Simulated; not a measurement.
For Ge (I4₁/amd, No. 141, 2 atoms in the cell; start mp-1061054; high-pressure phase), PBE (PAW) gives:

```
Property                              Result
------------------------------  ------------
equilibrium lattice constant a       5.201 Å
lattice parameter c                  2.854 Å
cohesive energy                 3.50 eV/atom
```

Question: What does r²SCAN (PAW) give for the same quantities?

Answer: 
- lattice constant a: 5.133 Å (falls by 1.3 %)
- lattice parameter c: 2.834 Å (decreases by 0.7 %)
- cohesive energy: 3.52 eV/atom (hardly moves)

Changes are worked out from the printed values.

Unless a cell is named, each level is at its own relaxed cell (PBE 19.30, r²SCAN 18.66 Å³/atom).

Caveats: the relaxation could not lower the start's symmetry, so the cell can be a saddle point above a distorted one (PBE, r²SCAN). The program's density-functional and Hartree–Fock values are scalar-relativistic unless marked +SOC, with PAW data made under PBE.

A start named mp-… is a Materials Project structure, which need not be a measured phase.
